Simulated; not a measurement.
Starting geometry of a relaxation of a model of amorphous silicon oxide (Si24O47), as a machine-learned potential (CHGNet) left it. It is a model cell: composition and starting density were chosen by hand, and all elements were melted together. Formal charges leave 2 electrons over.

```
O47Si24
1.0
   10.17625     0.00000     0.00000
    0.00000    10.17625     0.00000
    0.00000     0.00000    10.17625
Si O
24 47
Cartesian
  1.52466   6.00325   3.02960
  3.30862   0.46785   1.50833
  6.94093   7.05783   3.00718
  6.23604   8.43945   5.83124
  1.20256   1.61278   0.01769
  9.72377   9.30073   9.81954
  9.12050   5.17818   3.86368
  1.78224   3.21211   7.89316
  5.88010   1.75329   2.22174
  4.27989   4.38730   9.21819
  6.94945   9.58317   8.70663
  8.30886   5.45832   6.64731
  0.76703   8.98565   2.42799
  6.88856   1.20909   5.17575
 10.15164   3.87448   1.57394
  6.41642   2.26747   7.98368
  5.16949   6.02652   6.94233
  9.22819   8.28096   7.17811
  1.83012   2.48569   5.69042
  3.75098   4.53730   4.44552
  5.84094   9.23302   1.04807
  9.93675   0.19341   5.05555
  5.41174   4.48473   1.91390
  9.10224   3.59805   8.97407
  6.05901   5.93494   2.24077
  7.86913   2.60016   8.69781
  9.20867   4.22724   0.27600
  2.96670   5.75084   3.70675
  0.67922   0.24441   9.53359
  1.17998   4.97224   1.77313
  6.75614   5.64850   7.05816
  8.32053  10.03227   9.42953
  0.49544   2.71817   8.91958
  8.36741   4.68789   5.22064
  9.12621   4.75861   7.86752
  4.25069   1.48251   2.37478
  5.08076   7.65977   6.66096
  4.42995   5.11430   5.81627
  9.06886   6.89358   6.40911
  5.26042   3.21520   8.61825
  6.52684   1.71746   3.70263
  6.64859   7.48066   4.59637
  0.44021   5.70376   4.21081
  2.50802   1.93124   7.13317
  4.39093   4.65024   0.64393
  0.54434   2.34800   1.30339
  4.54367   5.77770   8.41459
 10.06479   9.41426   6.39646
  1.48728   7.54780   2.55546
  6.42097   0.58597   1.20740
  8.47900   0.88409   5.18693
  2.85213   3.18833   4.67007
  4.82473   4.03354   3.35970
  2.80514   1.40026   0.20328
  4.20542   9.30790   1.17795
 10.08652   9.41678   3.74771
  6.03598   9.99199   5.46539
  9.80458   8.10152   8.69097
  1.05117   3.74128   6.52508
  6.33238   3.17859   1.53768
  6.06707   0.69475   8.30772
  9.20044   3.86336   2.89112
  8.44891   6.45561   3.07548
  7.48816   8.73953   7.24910
  9.85839   8.85325   1.19040
  2.70500   4.01472   8.92001
  6.68867   8.41048   2.16012
  0.89349   1.36071   5.01368
  1.91361  10.13116   2.19032
  6.12885   8.61839   9.71390
  6.53787   2.31542   6.34379
```

The numbers are results of PBE, scalar-relativistic without spin-orbit coupling (plane waves to 420 eV, PAW), not measurements. Sampling: the zone centre alone; Fermi-Dirac width 0.02 eV; no spin polarisation. The cell may change its volume and shape.

Bonds are counted up to Si-Si 2.60 Å, Si-O 2.00 Å, O-O 1.58 Å. Two cations that share two anions don't count as bonded, nor two that share one unless they lie closer than Si-Si 2.38 Å.

Task: What does the relaxation do?

Result: The energy falls by 67 meV/atom in 28 steps, and the largest force component goes from 0.48 to 0.009 eV/Å. The calculation finished and met its thresholds. The volume changes by +4.9 %, to 1105.5 Å³ (the energy change holds a step of up to some meV/atom where a fresh plane-wave basis is taken at the new cell). Stress components of up to 0.1 GPa stay. Mean coordination at one set of cut-offs (metal atoms count anions alone where O, N, F or Cl are present): Si 4.00 to 4.04, O 2.04 to 2.02.

Task: Which 6 atoms move most, and how (Å, apart from the cell's own change and a common shift)?

Result: 
```tsv
atom	dx	dy	dz
O53	-0.95	0.10	-0.47
O33	-0.45	-0.05	-0.62
O25	-0.27	-0.23	0.65
O27	0.56	0.29	-0.31
O28	-0.39	0.09	0.55
O60	-0.43	-0.11	0.32
```
